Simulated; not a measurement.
Subject: the energy of configuration A over configuration B. The value is E(A) − E(B).

Cell A: a stack of composition Co5Si22H on the in-plane vectors of CoSi2 (Fm-3m) (111), but not a cut of that crystal, 28 atoms, hexagonal cell of 3.79 Å (12.4 Å²), symmetry P3m1 within 0.02 Å, 33.8 Å thick under 15 Å of vacuum, so it may be strained; planes from bottom to top: H | Si × 13 | Co | Si × 2 | Co | Si × 2 | Co | Si × 2 | Co | Si × 2 | Co | Si, its two faces unlike (dipole correction applied); foreign atoms: H bound to 1 Si at 1.50 Å; a model cell; spin state with PBE: no moments, k-point mesh 9×9×1.
```xyz
28
Lattice="3.7904 0.0000 0.0000 -1.8952 3.2826 0.0000 0.0000 0.0000 49.0966" Properties=species:S:1:pos:R:3 pbc="T T T"
H      0.0000     0.0000     7.4519
Si     0.0000     0.0000     8.9561
Si     0.0000     2.1884     9.7510
Si     0.0000     2.1884    12.1117
Si     1.8952     1.0942    12.9328
Si     1.8952     1.0942    15.2966
Si     0.0000     0.0000    16.1176
Si     0.0000     0.0000    18.4821
Si     0.0000     2.1884    19.3032
Si     0.0000     2.1884    21.6676
Si     1.8952     1.0942    22.4900
Si     1.8952     1.0942    24.8468
Si     0.0000     0.0000    25.7805
Si     0.0000     2.1884    27.6509
Co     0.0000     0.0000    28.1215
Si     1.8952     1.0942    29.0465
Si     0.0000     0.0000    30.5663
Co     1.8952     1.0942    31.3198
Si     0.0000     2.1884    32.1200
Si     1.8952     1.0942    33.6491
Co     0.0000     2.1884    34.4334
Si     0.0000     0.0000    35.1882
Si     0.0000     2.1884    36.7527
Co     0.0000     0.0000    37.5087
Si     1.8952     1.0942    38.3087
Si     0.0000     0.0000    39.8358
Co     1.8952     1.0942    40.6114
Si     0.0000     2.1884    41.2822
```

Cell B: a stack of composition Co5Si22H on the in-plane vectors of CoSi2 (Fm-3m) (111), but not a cut of that crystal, 28 atoms, hexagonal cell of 3.79 Å (12.4 Å²), symmetry P3m1 within 0.02 Å, 34.2 Å thick under 16 Å of vacuum, so it may be strained; planes from bottom to top: H | Si × 13 | Co | Si × 2 | Co | Si × 2 | Co | Si × 2 | Co | Si × 2 | Co | Si, its two faces unlike (dipole correction applied); foreign atoms: H bound to 1 Si at 1.50 Å; a model cell; spin state with PBE: no moments, k-point mesh 9×9×1.
```
CELL_PARAMETERS angstrom
      3.79036     0.00000     0.00000
     -1.89518     3.28255     0.00000
      0.00000     0.00000    49.87638
ATOMIC_POSITIONS crystal
  H  0.00000 0.00000 0.15326
  Si 0.00000 0.00000 0.18342
  Si 0.33333 0.66667 0.19938
  Si 0.33333 0.66667 0.24671
  Si 0.66667 0.33333 0.26320
  Si 0.66667 0.33333 0.31060
  Si 0.00000 0.00000 0.32709
  Si 0.00000 0.00000 0.37451
  Si 0.33333 0.66667 0.39100
  Si 0.33333 0.66667 0.43841
  Si 0.66667 0.33333 0.45490
  Si 0.66667 0.33333 0.50238
  Si 0.00000 0.00000 0.51886
  Si 0.00000 0.00000 0.56658
  Co 0.66667 0.33333 0.58063
  Si 0.33333 0.66667 0.59305
  Si 0.66667 0.33333 0.62597
  Co 0.33333 0.66667 0.63993
  Si 0.00000 0.00000 0.65579
  Si 0.33333 0.66667 0.68678
  Co 0.00000 0.00000 0.70199
  Si 0.66667 0.33333 0.71777
  Si 0.00000 0.00000 0.74868
  Co 0.66667 0.33333 0.76413
  Si 0.33333 0.66667 0.78024
  Si 0.66667 0.33333 0.81076
  Co 0.33333 0.66667 0.82647
  Si 0.00000 0.00000 0.83995
```

All numbers come from an electronic-structure code, plane waves with PAW, its PAW set soft_1, cutoff 420 eV, 500 eV for r2SCAN. The structures are at rest with PBE, within the held lattices; other levels are single points on them. Neutral cells; Fermi-Dirac smearing of at most 0.05 eV in the solids, energies taken to zero width. The lattices are those relaxed with PBE or held as stated, so at other levels the solids can be strained, which adds to the spread. Larger cells are relaxed from a start prepared with the learned potential CHGNet till forces fall under 0.03 eV/Å, which some starts already meet. A dispersion term (D3(BJ), or D4 for r2SCAN) was computed beside these levels and is taken off wherever the name lacks it. Space groups of crystals are read within 0.01 Å. Nuclei at rest; no vibrational terms. No structure search was made; lower ones may exist. No correction for cell size. Cell A has symmetry P3m1 within 0.02 Å and got no random move, so less symmetric positions, which may lie lower, weren't tried. Cell B has symmetry P3m1 within 0.02 Å and got no random move, so less symmetric positions, which may lie lower, weren't tried.

Question: Give the value at the level r2SCAN.

Answer: -0.43 eV for A less B, so A lies lower.

Question: List the value at the remaining levels and say how far they part.

Answer: 
```
Method  value (eV)  less r2SCAN
------  ----------  -----------
PBE          -0.47        -0.04
```

The levels shown span only 0.04 eV, too little to tell them apart.
